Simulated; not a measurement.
# A series of runs on simple cubic atomic hydrogen (Pm-3m, 1 H atom in the cell, no H2 molecules)

```yaml
crystal:
  lattice:
    - [1.49777, 0.00000, 0.00000]
    - [0.00000, 1.49777, 0.00000]
    - [0.00000, 0.00000, 1.49777]
  atoms:
    - { symbol: H, position: [0.00000, 0.00000, 0.00000] }
```

Base run A: LDA (PW92), default PAW files made with PBE, self-consistent single point.

Its settings: kpoints.mp_grid.grid = 17 17 17; kpoints.mp_grid.shift = 0.5 0.5 0.5; hamiltonian.xc = lda; hamiltonian.pseudopotentials = {kind: paw} (the program's default PAW files); scf.occupations.method = fermi_dirac; scf.occupations.width = 0.0073 Ry.

The starting cell was generated: these elements placed on a structure prototype, without a prior relaxation; it need not be a known phase or ordering of this composition. In the base run, with a pressure of about -10 GPa the cell is away from its equilibrium volume at this level. The program's pressure includes its estimate of the finite-basis (Pulay) stress.

Runs:
- B: hamiltonian.xc: lda → pbe [PBE]
- C: hamiltonian.xc: lda → pbesol [PBEsol]
- D: hamiltonian.xc: lda → rpbe [RPBE]
- E: hamiltonian.xc: lda → revpbe [revPBE]
- F: hamiltonian.xc: lda → blyp [BLYP]
- G: hamiltonian.xc: lda → r2scan [r2SCAN]

Task: What does run B change against A?

Result: The pressure goes from -9.60 to -7.41 GPa.

Task: What does run G change against A?

Result: The pressure goes from -9.60 to -8.04 GPa.

Task: What does run C change against A?

Result: The pressure goes from -9.60 to -9.44 GPa.

| run | pressure (GPa) |
|---|---|
| A | -9.60 |
| B | -7.41 |
| C | -9.44 |
| D | -6.61 |
| E | -6.84 |
| F | -1.71 |
| G | -8.04 |

Keys are those of the program.
